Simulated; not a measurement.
# How the formation enthalpy of L1₀ (CuAu-type) FePd moves with the method

No measured value is used here.

| level (code) | value (eV/atom) |
|---|---|
| LDA | 0.010 |
| PBE | -0.056 |
| PBEsol | -0.033 |
| r²SCAN | … |
| B3LYP (VWN-RPA form) | -0.290 |
| HSE06 | -0.357 |
| PBE0 | … |
| r²SCAN0 | … |
| r²SCANh | -0.232 |

### Question
What belongs in the gaps?

### Answer

- r²SCAN, value (eV/atom): -0.124
- PBE0, value (eV/atom): -0.369
- r²SCAN0, value (eV/atom): -0.410

Spin-polarised runs: LDA (parallel moments), PBE (parallel moments), PBEsol (parallel moments), r²SCAN (parallel moments), B3LYP (VWN-RPA form) (parallel moments), HSE06 (parallel moments), PBE0 (parallel moments), r²SCAN0 (parallel moments), r²SCANh (parallel moments). The enthalpies are relative to ferromagnetic bcc Fe and to fcc Pd set up without moments. r²SCAN and hybrids can make fcc Pd ferromagnetic, and a lower magnetic state of Pd would make their enthalpies less negative. Each level is taken at its own relaxed cell. Cutoffs and k meshes differ between the levels. The program's density-functional and Hartree–Fock values are scalar-relativistic unless marked +SOC, with PAW data made under PBE.
